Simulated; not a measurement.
A structure of (Ga,In)2O3 alloy cell Ga7InO12 (corundum start) off equilibrium:

```yaml
crystal:
  lattice:
    - [-0.00099, -5.92865, -4.58765]
    - [-5.13224, 2.96310, -4.58717]
    - [5.13387, 2.96518, -4.58765]
  atoms:
    - { symbol: Ga, position: [0.36048, 0.35737, 0.85209] }
    - { symbol: Ga, position: [0.35608, 0.84899, 0.35868] }
    - { symbol: Ga, position: [0.84939, 0.36201, 0.36044] }
    - { symbol: Ga, position: [0.85971, 0.85775, 0.85621] }
    - { symbol: Ga, position: [0.63992, 0.64946, 0.14518] }
    - { symbol: Ga, position: [0.64201, 0.13972, 0.64036] }
    - { symbol: Ga, position: [0.14817, 0.64591, 0.64170] }
    - { symbol: In, position: [0.14008, 0.13630, 0.14349] }
    - { symbol: Ga, position: [0.14791, 0.14263, 0.63952] }
    - { symbol: Ga, position: [0.14379, 0.64225, 0.14028] }
    - { symbol: Ga, position: [0.63956, 0.13799, 0.15061] }
    - { symbol: Ga, position: [0.64132, 0.65100, 0.64392] }
    - { symbol: Ga, position: [0.85482, 0.85054, 0.36008] }
    - { symbol: In, position: [0.85651, 0.36370, 0.85992] }
    - { symbol: Ga, position: [0.35830, 0.85409, 0.85183] }
    - { symbol: Ga, position: [0.35964, 0.36028, 0.35799] }
    - { symbol: O, position: [0.74627, 0.90308, 0.59790] }
    - { symbol: O, position: [0.74363, 0.40748, 0.11960] }
    - { symbol: O, position: [0.25805, 0.88027, 0.09445] }
    - { symbol: O, position: [0.24901, 0.40409, 0.59180] }
    - { symbol: O, position: [0.25897, 0.09441, 0.40785] }
    - { symbol: O, position: [0.24809, 0.59418, 0.89819] }
    - { symbol: O, position: [0.74727, 0.09122, 0.90645] }
    - { symbol: O, position: [0.75048, 0.60418, 0.40798] }
    - { symbol: O, position: [0.88040, 0.09252, 0.25637] }
    - { symbol: O, position: [0.90555, 0.61973, 0.74195] }
    - { symbol: O, position: [0.40820, 0.09591, 0.75099] }
    - { symbol: O, position: [0.40210, 0.59692, 0.25373] }
    - { symbol: O, position: [0.10181, 0.90582, 0.75191] }
    - { symbol: O, position: [0.09355, 0.40878, 0.25273] }
    - { symbol: O, position: [0.59202, 0.89582, 0.24952] }
    - { symbol: O, position: [0.59215, 0.40559, 0.74103] }
    - { symbol: O, position: [0.10025, 0.75618, 0.40169] }
    - { symbol: O, position: [0.11847, 0.25000, 0.88153] }
    - { symbol: O, position: [0.59831, 0.74382, 0.89975] }
    - { symbol: O, position: [0.59437, 0.25000, 0.40563] }
    - { symbol: O, position: [0.90167, 0.24408, 0.58955] }
    - { symbol: O, position: [0.90117, 0.75000, 0.09883] }
    - { symbol: O, position: [0.41045, 0.25592, 0.09833] }
    - { symbol: O, position: [0.40005, 0.75000, 0.59995] }
```

Calculation: PBE (plane waves to 420 eV, PAW). Spin–orbit coupling is left out. Its k-point mesh 3×3×3, Fermi–Dirac width 0.01 eV.

Problem. What forces act on the atoms (eV/Å, in the order given), and what is the pressure?

Solution. 
```
atom      Fx      Fy      Fz
----  ------  ------  ------
Ga1    0.094   0.026   0.047
Ga2   -0.078   0.047   0.046
Ga3   -0.043  -0.003   0.018
Ga4    0.009  -0.023   0.088
Ga5    0.009   0.038   0.016
Ga6   -0.058  -0.020  -0.103
Ga7   -0.020   0.038   0.060
In8    0.010  -0.055  -0.094
Ga9   -0.025   0.094  -0.047
Ga10  -0.024  -0.003  -0.088
Ga11   0.019  -0.039  -0.018
Ga12   0.079  -0.044  -0.046
Ga13   0.028   0.026  -0.016
In14  -0.052  -0.019   0.094
Ga15   0.043   0.001  -0.060
Ga16   0.011  -0.060   0.103
O17    0.013  -0.015   0.009
O18   -0.046  -0.113   0.085
O19   -0.026   0.062  -0.087
O20   -0.002   0.033  -0.052
O21   -0.051  -0.048   0.108
O22   -0.027  -0.016  -0.002
O23   -0.035   0.045  -0.041
O24   -0.014   0.024   0.051
O25   -0.075  -0.097  -0.085
O26    0.067   0.008   0.087
O27    0.030   0.015   0.052
O28   -0.019   0.004  -0.009
O29    0.000  -0.032   0.002
O30    0.056  -0.008   0.041
O31    0.027   0.000  -0.051
O32   -0.016  -0.068  -0.108
O33    0.061  -0.027   0.049
O34    0.125   0.216   0.000
O35   -0.054   0.040  -0.049
O36    0.000   0.001   0.000
O37    0.017  -0.025  -0.031
O38   -0.002  -0.003   0.000
O39   -0.030   0.002   0.031
O40    0.000  -0.001   0.000
```

Pressure: -0.26 GPa.
